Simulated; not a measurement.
The parent structure is CuAu (space group P4/mmm, No. 123; a = 2.8694 Å, c = 3.6452 Å; relaxed with 0.1 eV smearing). Axes: x, y, z lie along a, b, c of the conventional cell.

All numbers come from DFT with PBE, PAW potentials and a 420 eV plane-wave cutoff, no SOC.

Strains are applied to the cell and any free atomic positions relax.

One change was made to it. Results:

The energy increases by 4.4 meV/atom; the pressure (mean of the normal stresses, compression positive) goes from zero to -3.2 GPa.

Task: What was done to the base?
(A) uniaxial strain ε_xx = +2.00 %
(B) uniaxial strain ε_xx = +3.00 %
(C) uniaxial strain ε_xx = −1.50 %
(D) uniaxial strain ε_xx = +2.50 %

Result: D, uniaxial strain ε_xx = +2.50 %. For comparison, the energy relative to the base in the other runs: uniaxial strain ε_xx = −1.50 % gives +1.9 meV/atom; uniaxial strain ε_xx = +2.00 % gives +2.9 meV/atom; uniaxial strain ε_xx = +3.00 % gives +6.2 meV/atom.

Stability against distortions was not tested. The final runs are not spin-polarised.
